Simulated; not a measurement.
**Light atoms at a vacancy in hcp Ru**

Energies count from pure Ru and from graphite, ½ N2, ½ F2. The empty vacancy costs 2.78 eV.

All values below come from PBE, PAW (plane waves to 420 eV). Neutral supercells at the host's relaxed lattice constants (Ru 48 sites, 4×4×4 shifted k-points), energies extrapolated to zero smearing, cell size and k-points not converged, no vibrational terms. The fixed cell raises the energies of interstitial F in Ru (neighbours pushed by over 0.15 Å), by an amount not measured here. For hcp Ru the perfect cell wasn't shown at rest on the coarser mesh used for relaxing, though symmetry fixes its atoms; the effect on the energies wasn't measured. The defect cells aren't spin-polarised. Graphite stands without a dispersion term. The relaxations kept the symmetry of the starting sites, so a site may be a saddle.

| atom | interstitial site started at | solution energy (eV) | E_f, vacancy holding the atom (eV) | start in the vacancy | neighbours at the end (Å) |
|---|---|---|---|---|---|
| C | octahedral | 1.70 | 3.58 | off centre in the vacancy | Ru 1.98, Ru 1.98, Ru 1.98, Ru 1.99, Ru 2.19 |
| N | octahedral | 1.95 | 3.43 | off centre in the vacancy | Ru 1.98, Ru 1.99, Ru 1.99, Ru 2.00, Ru 2.06 |
| F | tetrahedral | 3.52 | 2.03 | off centre in the vacancy | Ru 2.30, Ru 2.33, Ru 2.34, Ru 2.35 |

Question: How strongly does the vacancy trap each atom against its interstitial site?

Answer: E_trap = E_f(vacancy) + E_solution − E_f(filled vacancy): F 4.27 eV; N 1.30 eV; C 0.90 eV. Each filled vacancy was relaxed from one start: a better start would raise E_trap, and a larger cell, which eases the interstitial site, would lower it.

Question: If one interstitial site in a million holds F at 900 K, what share of the trap sites is filled in local equilibrium (θ/(1−θ) scales with exp(E_trap/kT))?

Answer: θ/(1−θ) = 10^−6 × exp(4.27/0.0776) = 8.1 × 10^17, so θ is about 1. This counts one trap site a vacancy and one kind of interstitial site, and leaves out compounds of F with Ru.
